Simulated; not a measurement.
Take BAs in the zinc blende structure (space group F-43m, No. 216; a = 4.7677 Å) as the base. Axes: x, y, z lie along the cube axes.

Method: DFT with PBEsol, PAW potentials and a 420 eV plane-wave cutoff, no SOC, earlier PAW set.

One thing is altered: the cell is scaled by 1.0054 in all directions, atoms relaxed at fixed cell.

Predict the stress tensor and what it implies for the stiffness.

Stress of the strained cell less that of the base (GPa, compression positive):
```
  -2.19    0.00    0.00
   0.00   -2.19    0.00
   0.00    0.00   -2.19
```

Then B = −ΔP/(ΔV/V₀) with ΔV/V₀ = 0.0163 gives secant stiffness values (nonlinear terms included at this strain): B ≈ 135 GPa.

No phonon test of stability was made.
